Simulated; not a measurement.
Starting structure for H2S on the (0001) surface of 4H silicon carbide (H on every top atom; a constructed slab, bottom: 1 H on 1 bottom sites), one in a cell of 33 Å², started at the site 'hollow H-H-H over C at depth 7.2 Å'.

```
CELL_PARAMETERS angstrom
      6.18818     0.00000     0.00000
     -3.09409     5.35912     0.00000
      0.00000     0.00000    30.00000
ATOMIC_POSITIONS crystal
  C  0.00000 0.00000 0.35699
  C  0.00000 0.50000 0.35699
  C  0.50000 0.00000 0.35699
  C  0.50000 0.50000 0.35699
  Si 0.33333 0.16667 0.37813
  Si 0.33333 0.66667 0.37813
  Si 0.83333 0.16667 0.37813
  Si 0.83333 0.66667 0.37813
  C  0.33333 0.16667 0.44144
  C  0.33333 0.66667 0.44144
  C  0.83333 0.16667 0.44144
  C  0.83333 0.66667 0.44144
  Si 0.00000 0.00000 0.46251
  Si 0.00000 0.50000 0.46251
  Si 0.50000 0.00000 0.46251
  Si 0.50000 0.50000 0.46251
  C  0.00000 0.00000 0.52569
  C  0.00000 0.50000 0.52569
  C  0.50000 0.00000 0.52569
  C  0.50000 0.50000 0.52569
  Si 0.16667 0.33333 0.54695
  Si 0.16667 0.83333 0.54695
  Si 0.66667 0.33333 0.54695
  Si 0.66667 0.83333 0.54695
  C  0.16667 0.33333 0.61039
  C  0.16667 0.83333 0.61039
  C  0.66667 0.33333 0.61039
  C  0.66667 0.83333 0.61039
  Si 0.00000 0.00000 0.63099
  Si 0.00000 0.50000 0.63099
  Si 0.50000 0.00000 0.63099
  Si 0.50000 0.50000 0.63099
  H  0.00000 0.00000 0.32024
  H  0.00000 0.50000 0.32024
  H  0.50000 0.00000 0.32024
  H  0.50000 0.50000 0.32024
  H  0.00000 0.00000 0.68097
  H  0.00000 0.50000 0.68097
  H  0.50000 0.00000 0.68097
  H  0.50000 0.50000 0.68097
  S  0.33333 0.16667 0.70697
  H  0.57412 0.34767 0.71030
  H  0.39312 0.98567 0.71030
```

All values below come from PBE with D3(BJ) dispersion (plane waves to 420 eV, PAW).

Slab: 43 atoms, 10.8 Å thick at the start with caps and adatoms under the adsorbate (thin: gaps and levels are the slab's own); k 4x4x1, smearing 0.01 eV, dipole-corrected; 20 atoms held, the rest relaxed; no symmetry held; no spin, no spin-orbit, no U. Held atoms (counted from 1): 1, 2, 3, 4, 5, 6, 7, 8, 9, 10, 11, 12, 13, 14, 15, 16, 33, 34, 35, 36.

Task: Which atoms move most when this structure relaxes, how far, and what energy is gained?

Result: the energy falls by 2.89 eV. At the end no host atom lies within bonding distance. In D3-corrected PBE it is, or lies within 0.03 eV of, the lowest of the starts that converged. Moves over a fifth of the largest (Å, atoms counted from 1):

```csv
atom,Δx,Δy,Δz
H43,-0.87,-0.22,2.11
S41,-0.12,0.12,1.91
H42,-0.09,-0.91,0.85
```

Path of the relaxation:

```csv
step,E − E_final (eV)
1,2.888
5,0.367
9,0.044
13,0.009
16,0.008
20,0.007
25,0.005
31,0.000
```
